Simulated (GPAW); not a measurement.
# A short convergence ladder for BAs (R3m, 2 atoms in the cell)

```
CELL_PARAMETERS angstrom
      0.00000     2.38283     2.38283
      2.38283     0.00000     2.38283
      2.38283     2.38283     0.00000
ATOMIC_POSITIONS crystal
  B  0.00606 0.00606 0.00606
  As 0.25000 0.25000 0.25000
```

Base method: PBE, LCAO dzp, GPAW PAW datasets PBE (gpaw-data 1.0.1) run with GPAW.

Base settings: mode = lcao; h = 0.2 Å; basis = dzp; xc = PBE; kpts = 3 3 3; mesh shift (steps) = 0 0 0; occupations.name = fermi-dirac; occupations.width = 0.02 eV; convergence.forces = 0.001 eV/Å; symmetry.symmorphic = false.

**The setting basis**

Moved along: basis.

The second cell is the first with its lattice scaled by 0.98.

The mesh stays at the base's, so the ladder's end is converged at best in this setting alone.

The sets are ordered by size and need not be nested.

Only quantities that move along the ladder and can be compared are tabulated; the gap is left out on so coarse a mesh.

| basis (functions) | free energy less the last step's (meV/atom) | energy of the compressed cell less the first (meV/atom) | largest difference of a force vector from the last step's (eV/Å) |
|---|---|---|---|
| sz(dzp) (8) | 411.78 | 64.81 | 0.199 |
| dz(dzp) (16) | 190.55 | 57.13 | 0.021 |
| szp(dzp) (18) | 219.34 | 59.35 | 0.078 |
| dzp (26) | 0.00 | 53.25 | 0.000 |

Coarsest basis (functions) that holds the forces within 0.01 eV/Å: not settled: the last two steps still differ by 0.078 eV/Å, over half the tolerance, so the ladder does not show it.

Coarsest basis (functions) that holds the free energy within 5 meV/atom: not settled: the last two steps still differ by 220 meV/atom, over half the tolerance, so the ladder does not show it.

Coarsest basis (functions) that holds the energy of the compressed cell less the first within 2 meV/atom: not settled: the last two steps still differ by 6.1 meV/atom, over half the tolerance, so the ladder does not show it.

On the base run: the starting cell has typed, rounded lattice constants, without a prior relaxation at this level. Its lattice was rescaled by up to half a per cent. One atom was moved a little off its site on purpose. Values carry the incompleteness of an atom-centred basis. In the base run, forces exceed 1 eV/Å.
